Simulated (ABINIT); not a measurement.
Input and output of a self-consistent single point for PbTe (I4mm, 2 atoms in the cell) (ABINIT).

Method of the run: PBE, PAW (JTH v2.0 PBE PAW) (plane waves; ABINIT).

The change in words: lattice scaled by 0.98; ecut: 20 Ha → 22 Ha; pawecutdg: 40 Ha → 44 Ha. Reference geometry:
```
PbTe
1.0
    0.00000     3.22031     3.22031
    3.22031     0.00000     3.22031
    3.22031     3.22031     0.00000
Te Pb
1 1
Cartesian
  3.22031   3.22031   3.27031
  0.00000   0.00000   0.00000
```

Reference input (self-consistent single point, DFT, PBE, plane waves, PAW (JTH v2.0 PBE PAW)): pseudos = [Te.GGA_PBE-JTH.xml, Pb.GGA_PBE-JTH.xml]; ecut = 20 Ha; pawecutdg = 40 Ha; occopt = 3; tsmear = 0.05 eV; ngkpt = 3 3 3; nshiftk = 1; shiftk = 0 0 0; potentials = JTH v2.0 PBE PAW; nband = 15; kptopt = 1; nstep = 100. This run's input differs from it in these lines:

```diff
@@ -5,5 +5,5 @@
 rprim
-        -0.0000000000    6.0855039364    6.0855039364
-         6.0855039364   -0.0000000000    6.0855039364
-         6.0855039364    6.0855039364   -0.0000000000
+        -0.0000000000    5.9637942356    5.9637942356
+         5.9637942356   -0.0000000000    5.9637942356
+         5.9637942356    5.9637942356   -0.0000000000
 natom 2
@@ -15,4 +15,4 @@
          0.0000000000    0.0000000000    0.0000000000
-ecut 20
-pawecutdg 40
+ecut 22
+pawecutdg 44
 occopt 3
```

The program printed (abridged):

```
--- !BeginCycle
solver: {iscf: 17, nstep: 100, nline: 4, wfoptalg: 10, }
tolerances: {toldfe: 1.00E-09, }
...

     iter   Etot(hartree)      deltaE(h)  residm     nres2
 ETOT  1  -68.512235701677    -6.851E+01 2.876E+00 3.498E+00
 ETOT  2  -69.558056668906    -1.046E+00 1.742E-01 2.344E+00
 ETOT  3  -69.552708686547     5.348E-03 2.016E-02 5.615E-01
 ETOT  4  -69.551855581794     8.531E-04 3.911E-03 1.213E-01
 ETOT  5  -69.551815245473     4.034E-05 1.887E-03 2.569E-02
   [... 3 lines left out ...]
 ETOT  9  -69.551805707962    -2.930E-08 8.466E-05 7.974E-07
 ETOT 10  -69.551805725187    -1.722E-08 7.892E-05 4.998E-08
 ETOT 11  -69.551805725813    -6.259E-10 9.524E-05 1.042E-08
 ETOT 12  -69.551805725846    -3.281E-11 1.291E-04 3.293E-10
 At SCF step   12, etot is converged :
  for the second time, diff in etot=  3.281E-11 < toldfe=  1.000E-09

 Cartesian components of stress tensor (hartree/bohr^3)
  sigma(1 1)= -2.05908994E-04  sigma(3 2)=  0.00000000E+00
  sigma(2 2)= -2.05908994E-04  sigma(3 1)=  0.00000000E+00
  sigma(3 3)= -2.11066313E-04  sigma(2 1)=  0.00000000E+00

 ----iterations are completed or convergence reached----

 reduced coordinates (array xred) for    2 atoms
       0.507763000000      0.507763000000      0.492237000000
       0.000000000000      0.000000000000      0.000000000000
 cartesian forces (eV/Angstrom) at end:
    1     -0.00000000000000    -0.00000000000000    -0.03072179109349
    2      0.00000000000000     0.00000000000000     0.03072179109349
 frms,max,avg= 1.7737234E-02 3.0721791E-02   0.000E+00  0.000E+00 -5.147E-04 e/A
   [... lines left out ...]
 Fermi (or HOMO) energy (eV) =   0.07100   Average Vxc (eV)=  -9.30354
   [... lines left out ...]
'-kT*entropy'       : -5.51276984835160E-10
total_energy        : -6.95518154171718E+01
total_energy_eV     : -1.89260114747653E+03
...

-Cartesian components of stress tensor (GPa)         [Pressure=  6.1086E+00 GPa]
- sigma(1 1)= -6.05805074E+00  sigma(3 2)=  0.00000000E+00
- sigma(2 2)= -6.05805074E+00  sigma(3 1)=  0.00000000E+00
- sigma(3 3)= -6.20978427E+00  sigma(2 1)=  0.00000000E+00

 Calculation completed.
```

The run converged in 12 iterations. 

The starting cell has typed, rounded lattice constants, without a prior relaxation at this level. Its lattice was rescaled by up to half a per cent. One atom was moved a little off its site on purpose. For this run, on top of that: lattice scaled by 0.98.

These are the values that this program gave, and no reference: the one-centre exchange-correlation terms come from a truncated expansion.
